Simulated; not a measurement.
CaSe: response to strain

Start from CaSe in the rock salt structure (space group Fm-3m, No. 225; a = 5.958 Å).

Strains are applied to the cell and any free atomic positions relax.

All numbers come from an electronic-structure code, PBE, PAW, cutoff 420 eV, no SOC.

| isotropic strain (%) | pressure (GPa) |
|---|---|
| -2.5 | 4.3 |
| -2 | 3.3 |
| -1.5 | ? |
| -1 | 1.5 |
| -0.5 | 0.7 |
| 0 | 0.0 |
| 1 | -1.3 |
| 1.5 | -1.9 |
| 2.5 | -3.0 |

Fit P = P₀ − Bδ + Cδ² with δ = (1 + ε)³ − 1 to the rows shown and predict the withheld row.

Least squares on the printed values gives P₀ = 0.0 GPa, B = 48.6 GPa, C = 134 GPa (largest residual 0.1 GPa); this predicts 2.4 GPa, and the run gives 2.4 GPa, in agreement.

No phonon test of stability was made.
